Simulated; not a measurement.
Consider SnAs in the rock salt structure (space group Fm-3m, No. 225; a = 5.714 Å; relaxed with 0.1 eV smearing). Axes: x, y, z lie along the cube axes.

The values are results of DFT with PBEsol, PAW potentials and a 420 eV plane-wave cutoff, scalar-relativistic without spin-orbit coupling, not measurements.

A first run, uniaxial strain ε_yy = +1.26 %, gives secant values C11 ≈ 150 GPa and C12 ≈ 27 GPa from its stress. A second run applies isotropic strain −2.65 %.

Q: What does linear elasticity predict for the bulk modulus −ΔP/(ΔV/V₀) in the second run, and what does the run give?

A: Linear elasticity: (C11 + 2 C12)/3 = 68 GPa. The run gives 92 GPa; any difference comes from nonlinear terms at these strains and numerical noise.

No phonon test of stability was made. All final runs are without spin polarisation.
